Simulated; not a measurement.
**A computed series for NaOH: response to strain**

Take NaOH (space group P2_1/m, No. 11; layered, stacked along the Cartesian z axis) as the base.

```
CELL_PARAMETERS angstrom
      3.40455     0.00000     0.00000
      0.00000     3.37085     0.00000
     -1.68728     0.00000     5.44201
ATOMIC_POSITIONS crystal
  Na 0.66059 0.25000 0.81883
  Na 0.33941 0.75000 0.18117
  H  0.96159 0.25000 0.42060
  H  0.03841 0.75000 0.57940
  O  0.13150 0.75000 0.75840
  O  0.86850 0.25000 0.24160
```

Cartesian axes are those of the cell as printed.

Strains are applied to the cell and any free atomic positions relax; under biaxial strain the out-of-plane vector relaxes too.

Level of theory: plane-wave PAW DFT at the PBEsol level (unnamed code 420 eV), scalar-relativistic without spin-orbit coupling.

Notes on the quantities. pressure: mean of the normal stresses, compression positive.

```json
[
 {"case": "base", "band gap": "2.99 eV", "volume per atom": "10.41 Å³", "pressure": "0.00 GPa", "width of the top valence band": "1.04 eV"},
 {"case": "biaxial strain −2.12 %, plane normal [001], relaxed out of plane", "band gap": "3.04 eV", "volume per atom": "[?]", "pressure": "1.68 GPa", "width of the top valence band": "1.11 eV"},
 {"case": "biaxial strain +0.88 %, plane normal [001], relaxed out of plane", "band gap": "2.97 eV", "volume per atom": "10.54 Å³", "pressure": "-0.59 GPa", "width of the top valence band": "1.01 eV"},
 {"case": "uniaxial strain ε_xx = −1.60 %", "band gap": "3.05 eV", "volume per atom": "10.24 Å³", "pressure": "0.69 GPa", "width of the top valence band": "1.04 eV"},
 {"case": "uniaxial strain ε_zz = +3.75 %", "band gap": "[?]", "volume per atom": "10.80 Å³", "pressure": "-0.51 GPa", "width of the top valence band": "1.00 eV"}
]
```

Question: Complete the table.

Answer: 
- biaxial strain −2.12 %, plane normal [001], relaxed out of plane, volume per atom: 10.10 Å³
- uniaxial strain ε_zz = +3.75 %, band gap: 2.84 eV

Semilocal Kohn–Sham gaps tend to fall short of experiment. No phonon test of stability was made. No dispersion term is included in the PBEsol runs.
